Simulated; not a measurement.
Consider a 16-atom cell of Nb(N,C) started in the rock salt structure, site fractions N 0.875, C 0.125, short-range order -0.14 in the first shell of the mixed sites (0 is random, a negative value favours unlike neighbours), an ordered arrangement (one C per cell), relaxed from displaced positions with no symmetry (P1) and ending in space group R3m. Its start:

```yaml
crystal:
  lattice:
    - [0.00526, 4.46182, 4.46333]
    - [4.46704, 0.00336, 4.46522]
    - [4.46537, 4.46205, 0.00503]
  atoms:
    - { symbol: Nb, position: [0.99673, 0.99018, 0.99221] }
    - { symbol: Nb, position: [0.98109, 0.00659, 0.51360] }
    - { symbol: Nb, position: [0.99995, 0.52004, 0.00719] }
    - { symbol: Nb, position: [0.00122, 0.48934, 0.49265] }
    - { symbol: Nb, position: [0.51494, 0.00370, 0.97968] }
    - { symbol: Nb, position: [0.50102, 0.01937, 0.50789] }
    - { symbol: Nb, position: [0.49374, 0.49162, 0.00030] }
    - { symbol: Nb, position: [0.50994, 0.47803, 0.50528] }
    - { symbol: N, position: [0.25590, 0.23045, 0.25263] }
    - { symbol: N, position: [0.23078, 0.26012, 0.76602] }
    - { symbol: N, position: [0.25097, 0.75408, 0.25202] }
    - { symbol: N, position: [0.26427, 0.75483, 0.72965] }
    - { symbol: N, position: [0.76494, 0.25383, 0.23238] }
    - { symbol: C, position: [0.75050, 0.25242, 0.75088] }
    - { symbol: N, position: [0.72834, 0.76094, 0.26551] }
    - { symbol: N, position: [0.75565, 0.73446, 0.75210] }
```

The mixing enthalpy is taken against the end members in the rock salt type (which need not be the stable form of NbN and NbC), relaxed in the same cell and mesh, with NbN held in the symmetric form, which may not be a minimum. The alloy is free to distort away from cubic symmetry, so the value includes the energy gained by that distortion and is not that of mixing alone.

Level of theory: PBE (plane waves to 420 eV, PAW). Spin–orbit coupling is left out; the runs are not spin-polarised. Its k-point mesh 5×5×5, Fermi–Dirac width 0.05 eV.

```csv
end member,weight,volume per atom (Å³)
NbN,0.875,10.81
NbC,0.125,11.28
```

### Question
Predict the alloy's volume, bond lengths and mixing enthalpy.

### Answer
```
Item                                                                                                   Result
----------------------------------------------------------  -------------------------------------------------
volume per atom                                                                                      10.87 Å³
N–Nb bonds                                                       2.228 Å on average, from 2.207 to 2.262 (42)
C–Nb bonds                                                        2.182 Å on average, from 2.178 to 2.186 (6)
mixing enthalpy per site of the mixed sublattice                                                      -78 meV
departure of the mean lattice parameter from Vegard's line  under 0.15 %, inside the noise of the relaxations
```
